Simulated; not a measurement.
An H-capped BN nanowire along [111], 14 atoms a period besides the caps, stretched and compressed along its axis from its relaxed period of 6.404 Å, atoms relaxed at each length.

All values below come from PBE (plane waves to 420 eV, PAW). Mesh 1×1×6. No spin polarisation. It repeats along c; a and b span vacuum. An idealised model, cut from the bulk lattice. Only distortions within the start's symmetry and period were free. Buckling under compression is shut out by symmetry and the short period. Energies are free energies at a Fermi–Dirac width of 0.02 eV, from the unstrained cell.

```
strain (%)  energy (meV a period)  axial force (nN)  PBE gap (eV)
----------  ---------------------  ----------------  ------------
-3.0                          ___               ___           ___
-1.5                          +38             -1.26          4.85
0.0                             0             -0.02          4.82
+1.5                          ___               ___           ___
+3.0                         +132             +2.14          4.77
+6.0                         +497             +3.90          4.73
```

Problem. Some entries are withheld; supply them.

Solution. 
- +1.5, energy (meV a period): +33
- +1.5, axial force (nN): +1.11
- +1.5, PBE gap (eV): 4.80
- -3.0, energy (meV a period): +154
- -3.0, axial force (nN): -2.63
- -3.0, PBE gap (eV): 4.87
